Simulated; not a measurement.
Consider this model of molten Hf36O70. The frame is taken from the liquid, at a set temperature of 3300 K (mean kinetic temperature of the stretch 3293 K), run with the CHGNet potential and a short-range wall. O atoms were pushed apart under 1.9 Å during the dynamics, to hinder bonds among them. The volume is set by the preparation, not predicted. It is a model cell: composition and starting density were chosen by hand, and all elements were melted together. Formal charges leave 4 electrons over. The stretch lasted under a few ps.

```
Hf18O35
1.0
   11.20981     0.00000     0.00000
    0.00000    11.20981     0.00000
    0.00000     0.00000    11.20981
Hf O
36 70
Direct
  0.51597   0.16805   0.89626
  0.68393   0.97227   0.44047
  0.82450   0.81273   0.96449
  0.89474   0.22409   0.41239
  0.94564   0.64145   0.15361
  0.72115   0.43065   0.88385
  0.09609   0.99817   0.51503
  0.01838   0.07991   0.99225
  0.74468   0.69554   0.64874
  0.98969   0.72026   0.49878
  0.53863   0.77773   0.90423
  0.95764   0.33378   0.17628
  0.52531   0.71958   0.43096
  0.42865   0.29348   0.30653
  0.13566   0.32588   0.51290
  0.28193   0.76931   0.61659
  0.91212   0.95241   0.24082
  0.54077   0.91596   0.14929
  0.50196   0.93505   0.68565
  0.39148   0.96664   0.39212
  0.45183   0.49284   0.69423
  0.35253   0.21617   0.63973
  0.03856   0.85263   0.79725
  0.40146   0.48146   0.00782
  0.99919   0.52655   0.69917
  0.19937   0.67456   0.92224
  0.27841   0.96251   0.03148
  0.80475   0.49619   0.38923
  0.63680   0.57944   0.17491
  0.19322   0.50916   0.17196
  0.24352   0.25506   0.95205
  0.20707   0.15256   0.25861
  0.79590   0.09167   0.78468
  0.29966   0.57828   0.40066
  0.69088   0.15789   0.12637
  0.65551   0.23295   0.58466
  0.29537   0.12799   0.06734
  0.25784   0.20549   0.78663
  0.38310   0.13685   0.32820
  0.43772   0.02148   0.96112
  0.10848   0.03555   0.18289
  0.00333   0.35805   0.38357
  0.82589   0.54861   0.76651
  0.10035   0.37898   0.68210
  0.35720   0.91946   0.18136
  0.03855   0.49358   0.16676
  0.57718   0.58607   0.00845
  0.86292   0.37858   0.01126
  0.60410   0.79493   0.57269
  0.86158   0.04813   0.39486
  0.78903   0.64489   0.06813
  0.37194   0.58537   0.86799
  0.12709   0.52956   0.87071
  0.96175   0.54742   0.52912
  0.09059   0.20372   0.05567
  0.36652   0.77287   0.38627
  0.60202   0.00292   0.82682
  0.17616   0.68915   0.48018
  0.89678   0.66183   0.34180
  0.59418   0.72449   0.25554
  0.93821   0.71361   0.67378
  0.73807   0.27762   0.76971
  0.75557   0.06078   0.60637
  0.06743   0.03702   0.78819
  0.84554   0.07134   0.06176
  0.91539   0.15381   0.87048
  0.52854   0.02784   0.52100
  0.81725   0.49140   0.21459
  0.23856   0.44002   0.00419
  0.14663   0.66107   0.10717
  0.21980   0.97700   0.36798
  0.18941   0.45893   0.37107
  0.51408   0.16590   0.72615
  0.08341   0.87125   0.62721
  0.87959   0.94907   0.86323
  0.65200   0.85029   0.03180
  0.22922   0.76372   0.77224
  0.69747   0.98504   0.24614
  0.03943   0.18953   0.28342
  0.89004   0.82653   0.11685
  0.78960   0.25343   0.26133
  0.03545   0.16786   0.52255
  0.65373   0.27841   0.98254
  0.35745   0.55484   0.20989
  0.34239   0.94450   0.62067
  0.53308   0.10490   0.11616
  0.82768   0.83221   0.54205
  0.31037   0.39825   0.62710
  0.57503   0.39566   0.79609
  0.12977   0.91998   0.96639
  0.53141   0.35388   0.53526
  0.45347   0.78175   0.73979
  0.60255   0.58091   0.74926
  0.79047   0.32546   0.48559
  0.61581   0.16855   0.42762
  0.40094   0.31664   0.96468
  0.40258   0.79275   0.01821
  0.24584   0.19085   0.50239
  0.40525   0.64627   0.55063
  0.56718   0.86849   0.35910
  0.65630   0.56382   0.40806
  0.03904   0.89932   0.38847
  0.26710   0.32940   0.20974
  0.70391   0.76849   0.79281
  0.52615   0.34639   0.19762
  0.97374   0.71066   0.93945
```

All values below come from PBE, scalar-relativistic without spin-orbit coupling (plane waves to 420 eV, PAW). Sampling: the zone centre alone; Fermi-Dirac width 0.1 eV; no spin polarisation.

Task: What static pressure (without the ions' kinetic part) does the frame have on this sampling and cutoff?

Result: 59.0 kbar

Task: Give the DFT forces beside those of the CHGNet potential, and the mean absolute difference of the components.

Result: 
| atom | Fx | Fy | Fz | Fx CHGNet | Fy CHGNet | Fz CHGNet |
|---|---|---|---|---|---|---|
| Hf1 | 1.71 | 0.57 | 2.96 | 1.59 | 0.02 | 3.32 |
| Hf2 | 3.09 | 2.65 | 1.56 | 3.17 | 2.53 | 1.23 |
| Hf3 | -1.83 | -2.00 | -3.04 | -2.02 | -1.95 | -2.87 |
| Hf4 | 1.36 | -5.16 | -1.21 | 1.39 | -5.09 | -1.60 |
| Hf5 | -1.96 | 1.48 | -0.68 | -2.65 | 1.70 | -0.52 |
| Hf6 | 1.65 | -1.03 | -1.07 | 2.33 | -1.47 | -0.27 |
| Hf7 | 0.97 | 1.97 | -2.10 | 0.78 | 2.25 | -2.30 |
| Hf8 | -4.28 | -6.36 | -4.59 | -4.03 | -6.42 | -4.57 |
| Hf9 | -0.01 | -0.58 | 2.06 | 0.47 | -0.22 | 1.16 |
| Hf10 | -0.52 | 3.79 | -1.46 | -1.42 | 3.76 | -1.45 |
| Hf11 | -0.85 | -2.98 | -0.67 | -0.70 | -2.55 | -0.70 |
| Hf12 | -3.23 | -1.12 | -2.54 | -3.28 | -1.15 | -2.24 |
| Hf13 | 2.73 | -2.86 | -0.45 | 2.81 | -2.41 | -0.19 |
| Hf14 | -0.74 | 4.48 | 4.08 | -0.73 | 3.69 | 4.07 |
| Hf15 | -1.76 | 2.79 | 0.70 | -1.71 | 2.15 | 0.97 |
| Hf16 | 1.04 | 0.97 | -2.84 | 1.20 | 0.95 | -2.26 |
| Hf17 | 1.34 | 2.77 | 1.82 | 1.58 | 2.59 | 2.08 |
| Hf18 | -1.07 | 0.19 | 1.36 | -1.25 | 0.96 | 1.76 |
| Hf19 | 4.05 | 2.03 | -1.19 | 4.29 | 2.09 | -0.55 |
| Hf20 | -0.35 | -1.35 | -0.04 | -0.39 | -1.03 | -0.88 |
| Hf21 | 3.76 | 0.68 | 1.24 | 3.12 | 0.69 | 1.01 |
| Hf22 | 1.16 | 1.94 | 1.07 | 0.86 | 2.09 | 0.97 |
| Hf23 | 0.07 | 3.48 | 0.96 | -0.52 | 3.54 | 0.83 |
| Hf24 | 4.15 | 2.51 | 0.95 | 3.67 | 2.19 | 0.95 |
| Hf25 | -0.56 | -0.64 | 4.68 | -0.41 | -0.73 | 4.40 |
| Hf26 | -0.66 | -3.15 | 1.84 | -0.65 | -3.65 | 1.21 |
| Hf27 | 4.19 | -1.67 | 1.78 | 4.39 | -1.25 | 1.68 |
| Hf28 | 3.85 | -1.04 | 1.52 | 3.44 | -0.94 | 1.26 |
| Hf29 | 1.75 | 0.00 | -0.76 | 2.41 | -0.05 | -1.34 |
| Hf30 | 8.16 | -2.11 | 0.50 | 8.15 | -2.87 | 0.13 |
| Hf31 | -2.51 | 0.91 | 1.21 | -2.86 | -0.06 | 0.91 |
| Hf32 | -0.48 | -1.33 | -1.84 | -0.46 | -1.58 | -1.50 |
| Hf33 | -2.73 | -0.05 | -1.26 | -2.68 | 0.14 | -1.19 |
| Hf34 | 1.52 | 1.99 | -0.76 | 1.41 | 2.56 | -0.02 |
| Hf35 | 3.59 | 3.18 | 1.00 | 3.41 | 2.93 | 0.44 |
| Hf36 | -0.86 | 1.38 | -0.62 | -0.58 | 0.54 | -0.60 |
| O37 | -1.19 | 2.59 | 0.96 | -2.04 | 3.20 | 1.46 |
| O38 | 1.10 | -0.48 | -0.73 | 1.27 | -0.23 | -0.33 |
| O39 | -0.03 | -3.69 | -0.35 | -0.01 | -3.54 | -0.44 |
| O40 | -1.20 | -1.68 | -2.22 | -0.51 | -1.22 | -2.73 |
| O41 | -1.67 | -4.83 | -3.00 | -1.69 | -5.02 | -3.60 |
| O42 | -1.52 | 2.81 | -0.15 | -0.84 | 2.85 | -0.03 |
| O43 | 1.11 | -2.16 | -0.36 | 1.45 | -2.10 | -0.38 |
| O44 | -1.92 | 0.20 | -2.27 | -2.28 | 0.26 | -2.50 |
| O45 | 1.98 | 0.81 | 3.17 | 1.83 | 0.75 | 3.15 |
| O46 | -8.99 | -3.54 | 0.57 | -9.27 | -3.45 | 0.58 |
| O47 | -0.91 | -0.47 | 0.26 | -1.40 | -0.40 | 0.29 |
| O48 | 0.76 | -0.34 | 1.52 | 0.94 | -0.16 | 1.49 |
| O49 | -0.16 | 1.11 | -0.05 | -0.44 | 0.96 | -0.28 |
| O50 | -0.73 | -1.80 | -1.31 | -0.82 | -1.83 | -1.40 |
| O51 | -1.04 | -0.48 | 0.10 | -0.80 | -0.37 | 0.32 |
| O52 | -0.05 | -0.34 | -0.85 | -0.10 | -0.57 | -0.48 |
| O53 | -1.68 | 2.39 | -2.85 | -1.48 | 3.25 | -2.58 |
| O54 | -1.08 | -1.23 | -0.89 | -0.94 | -1.11 | -1.04 |
| O55 | 1.77 | 8.23 | 1.50 | 2.09 | 8.52 | 1.28 |
| O56 | -1.01 | 1.36 | -0.08 | -0.92 | 0.71 | -0.18 |
| O57 | 1.73 | -0.65 | -0.17 | 1.86 | -0.50 | -0.57 |
| O58 | -0.85 | -0.17 | 1.62 | -0.68 | -0.26 | 1.05 |
| O59 | 1.02 | 0.28 | -0.84 | 1.02 | -0.07 | -0.54 |
| O60 | 0.17 | -2.99 | -3.67 | 0.23 | -3.50 | -4.08 |
| O61 | 1.59 | -0.38 | 1.54 | 1.67 | -0.49 | 1.63 |
| O62 | 1.37 | -2.06 | -1.69 | 1.38 | -2.04 | -1.85 |
| O63 | -0.45 | 1.37 | 0.58 | -0.71 | 1.41 | 0.74 |
| O64 | 0.78 | -2.30 | 0.09 | 0.42 | -2.46 | 0.10 |
| O65 | 0.00 | -0.61 | 2.67 | -0.02 | -0.60 | 2.81 |
| O66 | 2.08 | 3.60 | 1.23 | 2.37 | 3.55 | 0.99 |
| O67 | -2.46 | -2.57 | 1.37 | -2.29 | -2.69 | 1.48 |
| O68 | -0.72 | -0.39 | 0.82 | -0.52 | -0.42 | 1.20 |
| O69 | -2.49 | -0.93 | 1.75 | -2.05 | -0.61 | 2.22 |
| O70 | -1.01 | 2.87 | -1.06 | -0.25 | 2.99 | -1.22 |
| O71 | 0.80 | 2.27 | 2.18 | 2.35 | 2.49 | 2.71 |
| O72 | -0.60 | -0.76 | 0.52 | -0.36 | -0.42 | 0.72 |
| O73 | -1.95 | 0.41 | -3.72 | -1.82 | 0.82 | -3.87 |
| O74 | 1.14 | -1.61 | -1.61 | 1.14 | -1.67 | -0.77 |
| O75 | -0.07 | -3.58 | 0.07 | -0.37 | -4.10 | -0.09 |
| O76 | -0.06 | -0.25 | -1.22 | 0.06 | -0.26 | -1.28 |
| O77 | -2.30 | 0.26 | 2.42 | -2.81 | 0.30 | 2.48 |
| O78 | 1.21 | 0.36 | -1.11 | 1.24 | 0.68 | -1.31 |
| O79 | -1.64 | 1.42 | -0.39 | -2.01 | 2.25 | -0.38 |
| O80 | 2.38 | 1.54 | 4.76 | 2.13 | 1.78 | 4.48 |
| O81 | 1.56 | 0.37 | -2.01 | 1.54 | 0.26 | -2.34 |
| O82 | -1.02 | 0.43 | 0.80 | -0.76 | 0.25 | 0.98 |
| O83 | -0.92 | -2.29 | 1.16 | -1.36 | -2.85 | 1.21 |
| O84 | 2.84 | 0.88 | 0.93 | 2.70 | 1.26 | 0.95 |
| O85 | -2.78 | 0.62 | -1.60 | -2.74 | 0.01 | -1.57 |
| O86 | 0.17 | -1.47 | 0.78 | 0.43 | -1.60 | 1.37 |
| O87 | -0.53 | -1.05 | -1.76 | -0.45 | -1.51 | -1.55 |
| O88 | 0.55 | -1.65 | -0.30 | 0.85 | -1.32 | -0.50 |
| O89 | -5.16 | -1.57 | 0.30 | -4.84 | -0.43 | -0.35 |
| O90 | -2.57 | -1.91 | -1.45 | -2.70 | -2.00 | -1.33 |
| O91 | -1.45 | 0.07 | 1.46 | -1.78 | 0.25 | 1.42 |
| O92 | -0.61 | -0.16 | 1.68 | -0.74 | -0.40 | 1.67 |
| O93 | -0.48 | 2.25 | -2.58 | -1.13 | 1.12 | -2.33 |
| O94 | -2.99 | 4.05 | 3.26 | -3.16 | 4.23 | 3.24 |
| O95 | 1.86 | 0.11 | -1.56 | 1.59 | 0.06 | -1.25 |
| O96 | 3.35 | -2.37 | -1.21 | 3.88 | -2.00 | -1.20 |
| O97 | 0.42 | -0.03 | -1.52 | 0.65 | -0.38 | -1.97 |
| O98 | 1.37 | -1.03 | -0.26 | 1.38 | -0.75 | -0.24 |
| O99 | -0.52 | -2.69 | 2.15 | -0.67 | -3.11 | 2.06 |
| O100 | -2.35 | 5.19 | -0.12 | -2.60 | 5.54 | 0.60 |
| O101 | -1.82 | 1.06 | 0.41 | -1.86 | 1.04 | 0.15 |
| O102 | -3.61 | -2.23 | -1.00 | -4.07 | -2.43 | -0.99 |
| O103 | 0.59 | -2.48 | 0.85 | 0.75 | -2.12 | 0.76 |
| O104 | 0.74 | 2.23 | 3.09 | 0.44 | 2.48 | 3.46 |
| O105 | 4.03 | 2.31 | -3.83 | 3.51 | 2.12 | -3.49 |
| O106 | 0.37 | 1.49 | -0.96 | 0.98 | 1.62 | -1.31 |
(forces in eV/Å)
Mean absolute difference 0.269 eV/Å against an r.m.s. DFT component of 2.13 eV/Å.
